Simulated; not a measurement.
# Rh: stress against strain

Rh (fcc, Fm-3m, 14.068 Å³/atom at rest, cube axes along x, y and z) under a strain ε along a cube axis (axis z), the other axes held. PBE in a plane-wave DFT program (PAW, default set), 420 eV, 29×29×29 Γ-centred mesh, Fermi-Dirac smearing 0.10 eV; ions are relaxed within the symmetry of each cell. Stress is positive for a compressed cell.

Here s stands for strain and y for stress zz.

| strain (%) | stress zz (GPa) |
|---|---|
| -1.50 | 6.39 |
| -1.00 | 4.19 |
| -0.50 | 2.06 |
| 0.00 | 0.00 |
| 0.50 | -2.00 |
| 1.00 | -3.93 |
| 1.50 | -5.79 |
| 3.00 | ? |

Fit y of the 7 rows that show it with a straight line. Means: s 0, y 0.131. About the means, the sum of products is -28.420 and the sum of squares of s is 7.0000; the slope is their ratio. Least squares gives y = 0.131 - 4.0600·s. Residuals (row less fit): 0.169, -0.001, -0.101, -0.131, -0.101, -0.001, 0.169; standard error 0.138 (degrees of freedom: 5). The slope gives the elastic constant C11 = 406 ± 5 GPa.

Question: Predict the withheld y at s = 3.00 from the fit, and compare with the calculation.

Answer: y = 0.131 - 4.0600 × 3.0 = -12.049 GPa. The calculation gives -11.00 GPa, 1.049 GPa above the prediction (6.0 % of the range of y in the table). The row lies outside the fitted rows, so this is an extrapolation. From the scatter of the fitted rows alone, a prediction at this place has a standard error of 0.214 GPa, so the miss is 4.9 times that.

One order more, fitted to all 13 runs of the series, follows each within 0.01, so the miss is the next term of a smooth law. In a metal these values are sensitive to mesh and smearing; energies are taken to zero smearing, stresses follow the free energy. Rows are the converged runs of the series near zero and its far end; series whose fitted rows scatter by over a few per cent of the range, as at a crossing or softening among them, aren't shown in this form. Most that stay on the fit to the last digits aren't either.
